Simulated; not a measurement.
A computed series for Lu: response to strain

Consider Lu in the hcp (Mg type) structure (space group P6_3/mmc, No. 194; a = 3.506 Å, c = 5.482 Å; relaxed with 0.1 eV smearing). Axes: x lies along a and z along c of the hexagonal cell.

Strains are applied to the cell and any free atomic positions relax; under biaxial strain the out-of-plane vector relaxes too.

Method: PBE, PAW, 420 eV (no spin-orbit coupling), earlier PAW set.

Notes on the quantities. in-plane stress: mean in-plane stress (compression positive).

```tsv
variant	out-of-plane strain	in-plane stress	shortest interatomic distance
base	–	–	3.407 Å
biaxial strain −4.15 %, plane normal [001], relaxed out of plane	+2.31 %	+5.0 GPa	3.361 Å
biaxial strain −3.20 %, plane normal [001], relaxed out of plane	+1.70 %	?	3.394 Å
biaxial strain −1.14 %, plane normal [001], relaxed out of plane	+0.57 %	+1.3 GPa	3.406 Å
biaxial strain −0.43 %, plane normal [001], relaxed out of plane	+0.21 %	+0.5 GPa	3.407 Å
biaxial strain −0.36 %, plane normal [001], relaxed out of plane	+0.18 %	+0.4 GPa	3.407 Å
biaxial strain +2.51 %, plane normal [001], relaxed out of plane	-1.12 %	-2.5 GPa	3.414 Å
biaxial strain +3.83 %, plane normal [001], relaxed out of plane	-1.66 %	?	3.418 Å
isotropic strain −1.80 %	–	–	3.346 Å
uniaxial strain ε_zz = +1.05 %	–	–	3.431 Å
```

Question: Some entries are withheld; estimate them.

Answer: 
- biaxial strain −3.20 %, plane normal [001], relaxed out of plane, in-plane stress: +3.8 GPa
- biaxial strain +3.83 %, plane normal [001], relaxed out of plane, in-plane stress: -3.6 GPa

No phonon test of stability was made.
